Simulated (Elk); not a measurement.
## Several settings converged on BAs (R3m, 2 atoms in the cell)

```
BAs
1.0
    0.00000     2.38283     2.38283
    2.38283     0.00000     2.38283
    2.38283     2.38283     0.00000
B As
1 1
Direct
  0.00606   0.00606   0.00606
  0.25000   0.25000   0.25000
```

Base method: PBE, all-electron FP-LAPW, Elk's shipped species files, APW+lo basis with extra local orbitals in Elk.

Base settings: xctype = 20; rgkmax = 7.5; swidth = 0.000734986 Ha; ngridk = 4 4 4; gmaxvr = 14 1/bohr; nxlo = 2; lorbcnd = true; lmaxi = 3; maxscl = 100.

Core times come from one kind of shared machine, to one figure; runs under 30 s give none.

**The k-point mesh**

Only quantities that move along the ladder and can be compared are tabulated.

| ngridk | free energy less the last step's (meV/atom) | core time / last (rough) |
|---|---|---|
| 2 2 2 | 1457.70 | – |
| 3 3 3 | 323.05 | – |
| 4 4 4 | 89.89 | – |
| 5 5 5 | 28.27 | – |
| 6 6 6 | 9.31 | 0.4 |
| 8 8 8 | 1.25 | 0.6 |
| 10 10 10 | 0.00 | 1 |

Coarsest ngridk that holds the free energy within 5 meV/atom of the last step, with all finer ones: 8 8 8; the step before is off by 9.3 meV/atom.

**Shifted k-point meshes**

In this ladder: vkloff = 0.5 0.5 0.5.

Only quantities that move along the ladder and can be compared are tabulated.

```tsv
ngridk	free energy less the last step's (meV/atom)	core time / last (rough)
2 2 2	74.57	–
4 4 4	1.53	–
6 6 6	0.24	0.3
8 8 8	0.06	0.7
9 9 9	0.00	1
```

Coarsest ngridk that holds the free energy within 2 meV/atom of the last step, with all finer ones: 4 4 4; the step before is off by 75 meV/atom.

**The width of Fermi-Dirac smearing**

The mesh stays at the base's, so the ladder's end is converged at best in this setting alone.

Only quantities that move along the ladder and can be compared are tabulated.

```csv
swidth,free energy less the last step's (meV/atom)
0.0367493 Ha,-264.21
0.0183747 Ha,-31.38
0.00734986 Ha,-1.25
0.00367493 Ha,0.00
```

Widest swidth that holds the free energy within 5 meV/atom of the last step, with all finer ones: 0.00734986 Ha; the step before is off by 31 meV/atom.

On the base run: the starting cell has typed, rounded lattice constants, without a prior relaxation at this level. Its lattice was rescaled by up to half a per cent. One atom was moved a little off its site on purpose. Values depend on the basis (sphere radii, cutoffs, local orbitals), which need not be converged.
